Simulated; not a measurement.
The reference is PbO (space group P4/nmm, No. 129; a = 4.034 Å, c = 4.994 Å; layered, stacked along the Cartesian z axis). Axes: x, y, z lie along a, b, c of the conventional cell.

All numbers come from PBE-D3(BJ) (PAW, no SOC).

Strains are applied to the cell and any free atomic positions relax.

One change was made to it. Results:

The pressure (mean of the normal stresses, compression positive) drops by 0.29 GPa to -0.28 GPa; the shortest interatomic distance stays essentially unchanged (234.1 pm against 234.2 pm); the energy hardly moves.

**Question.** Which of these changes matches the shifts?
A. uniaxial strain ε_xx = +1.80 %
B. uniaxial strain ε_xx = +0.60 %
C. uniaxial strain ε_xx = +3.00 %
D. uniaxial strain ε_xx = +2.40 %
E. uniaxial strain ε_xx = +1.20 %

**Answer.** B, uniaxial strain ε_xx = +0.60 %. For comparison, the pressure in the other runs: uniaxial strain ε_xx = +1.20 % gives -0.56 GPa; uniaxial strain ε_xx = +1.80 % gives -0.82 GPa; uniaxial strain ε_xx = +2.40 % gives -1.06 GPa; uniaxial strain ε_xx = +3.00 % gives -1.31 GPa.

Stability against distortions was not tested. The program warned that a D3 coordination switch lies within reach, so dispersion energies are less smooth here.
